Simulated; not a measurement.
A periodic model of amorphous In24O39W:

```
CELL_PARAMETERS angstrom
      9.22454    -0.11549     0.04717
     -0.11549     9.88528     0.42748
      0.04717     0.42748     9.96368
ATOMIC_POSITIONS crystal
  In 0.24924 0.65871 0.24645
  In 0.34474 0.97456 0.27291
  In 0.06180 0.50993 0.94518
  In 0.11935 0.04452 0.50607
  In 0.55838 0.12111 0.56188
  In 0.56568 0.21082 0.85885
  In 0.52317 0.73846 0.52323
  In 0.17248 0.66932 0.57213
  In 0.03372 0.18067 0.20652
  In 0.33398 0.30826 0.40278
  In 0.03507 0.33576 0.60741
  In 0.36412 0.77088 0.90123
  In 0.65292 0.54441 0.05633
  In 0.90155 0.65699 0.26339
  In 0.67073 0.47314 0.42183
  In 0.90404 0.14571 0.86429
  In 0.04775 0.86968 0.02917
  In 0.62348 0.19804 0.20246
  In 0.25261 0.08478 0.85026
  In 0.66109 0.92001 0.03069
  In 0.80429 0.90941 0.68823
  In 0.39653 0.45783 0.72809
  In 0.32912 0.36687 0.07907
  In 0.78475 0.92729 0.35270
  O  0.56346 0.72743 0.00177
  O  0.33905 0.27352 0.89649
  O  0.10197 0.25623 0.42259
  O  0.34669 0.07397 0.47849
  O  0.47058 0.99383 0.88631
  O  0.44696 0.24875 0.67306
  O  0.33167 0.77967 0.40877
  O  0.94918 0.35997 0.81005
  O  0.09828 0.36390 0.10808
  O  0.36915 0.19265 0.21637
  O  0.22326 0.45299 0.59045
  O  0.73776 0.12424 0.70693
  O  0.71954 0.69485 0.68961
  O  0.85082 0.91596 0.88967
  O  0.83895 0.45327 0.57457
  O  0.50190 0.52681 0.53452
  O  0.85445 0.85252 0.16326
  O  0.56343 0.35576 0.05367
  O  0.83619 0.56233 0.92787
  O  0.07005 0.09000 0.00656
  O  0.57805 0.97653 0.22724
  O  0.82601 0.13798 0.29137
  O  0.29535 0.54562 0.92319
  O  0.76996 0.48679 0.23113
  O  0.08227 0.13268 0.69989
  O  0.63900 0.43641 0.78880
  O  0.71589 0.70766 0.38952
  O  0.71954 0.13881 0.00339
  O  0.94654 0.90301 0.52681
  O  0.07510 0.62649 0.38996
  O  0.05887 0.65602 0.09884
  O  0.17724 0.87865 0.84630
  O  0.00669 0.61491 0.72648
  O  0.36805 0.70212 0.69249
  O  0.11530 0.99963 0.29750
  O  0.57618 0.27739 0.39830
  O  0.63660 0.92934 0.53332
  O  0.36649 0.48180 0.25483
  O  0.28402 0.83798 0.11534
  W  0.80806 0.53810 0.74029
```

Methods: PBE, scalar-relativistic without spin-orbit coupling; r2SCAN, scalar-relativistic without spin-orbit coupling; HSE06, scalar-relativistic without spin-orbit coupling. Neutral PBE cell, which sets geometry, pressure and energy: sampling: a 2×2×2 Γ-centred mesh; Fermi-Dirac width 0.02 eV; no spin polarisation. Exact exchange is cut at the faces of this 9 Å cell, which leaves hybrid gaps a finite-size error.

A CHGNet melt-quench gave the starting glass, which DFT then relaxed. O atoms were pushed apart under 1.9 Å during the dynamics, to hinder bonds among them. The hot cell started wider than the set density and was brought back towards it in steps. It is the lowest in DFT energy of 2 quenches. It is a model cell: composition and starting density were chosen by hand, and all elements were melted together. No dispersion term was used. Its density started from a set value of 6.53 and ended at 6.53 g/cm³. The quench (nominally 220 K/ps over its main leg) was far faster than any real one, so the model tends to hold more defects than a real film. A cell of this size samples the disorder only roughly. The volume was held where the preparation left it and the shape relaxed.

Problem. Give the pressure, the energy against reference phases and the spacing of the highest filled and lowest empty levels.

Solution. 
```yaml
Pressure on a 2×2×2 Γ-centred mesh: 0.01 GPa
Largest force and stress component on that mesh (the relaxation ran on the zone centre alone): 0.17 eV/Å and 0.1 GPa
Energy relative to bixbyite In2O3 + WO3 (P4/nmm) (lowest mix at this level among the phases computed, not always the ambient ones): 0.163 eV/atom
Level gap on a 2×2×2 Γ-centred mesh (PBE): 0.61 eV
Level gap at the zone centre (PBE): 0.61 eV
Level gap at the zone centre (r2SCAN): 1.05 eV
Level gap at the zone centre (HSE06): 1.99 eV
Distance between the nearest levels spread over more than a fifth of the atoms or a third of the atoms of their main element (six at least) (PBE, zone centre): 0.82 eV
```

Problem. At PBE and the zone centre, how localised are the states just below and above the Fermi level (participation number: the atoms over which a state spreads)?

Solution. The highest filled state is spread over 6.9 atoms' worth, largest on O30, with weights by element (charge in smoothed Voronoi cells) O 0.93, In 0.07, W 0.00. The lowest empty state is spread over 59.3 atoms' worth, largest on In8, with weights by element (charge in smoothed Voronoi cells) O 0.56, In 0.43, W 0.00.

At PBE the levels at the filled edge of the gap are localised (band-tail or defect states).

Neighbours within In-In 3.12 Å, In-O 2.68 Å, In-W 3.08 Å, O-O 1.58 Å, O-W 2.51 Å, W-W 3.04 Å count as bonded. Two cations that share two anions don't count as bonded, nor two that share one unless they lie closer than In-In 3.04 Å, In-W 3.00 Å, W-W 2.95 Å.

Added carriers, by PBE, scalar-relativistic without spin-orbit coupling run with an electronic-structure code on the zone centre alone. Charged cells keep the cell fixed and stand in a uniform background, with no image correction, at a width of 0.01 eV; where the count is odd the moment is locked at 1 μB, unless the neutral cell bore moments. Each starts from the undistorted neutral geometry alone. PBE's self-interaction favours spread-out carriers, so it can miss traps that a hybrid finds.

Problem. What happens at PBE when the cell takes an extra electron and the atoms relax?

Solution. Relaxation lowers the charged cell by 0.01 eV. The largest moves are In8 0.03 Å, O35 0.02 Å, O48 0.02 Å, O53 0.02 Å. The level that holds the added charge spreads over 59.1 atoms' worth, most on In8 (weight 0.03): a carrier spread over the cell. No bond crosses its cut-off with a change of over 0.15 Å (metal-metal contacts aside). Made neutral again at that geometry, the cell lies +0.01 eV from the neutral start (a closed shell was imposed there, with levels 0.59 eV apart, so this is an upper bound).

Problem. What happens at PBE when the cell takes a hole and the atoms relax?

Solution. Relaxation lowers the charged cell by 0.20 eV. The largest moves are O30 0.14 Å, In22 0.12 Å, O28 0.09 Å, In6 0.09 Å. The level that was emptied spreads over 4.8 atoms' worth, most on O30 (weight 0.34): a localised (trapped) carrier, which neighbours of that atom can share. No bond crosses its cut-off with a change of over 0.15 Å (metal-metal contacts aside). Made neutral again at that geometry, the cell lies +0.40 eV from the neutral start (a closed shell was imposed there, with levels 0.10 eV apart, so this is an upper bound).
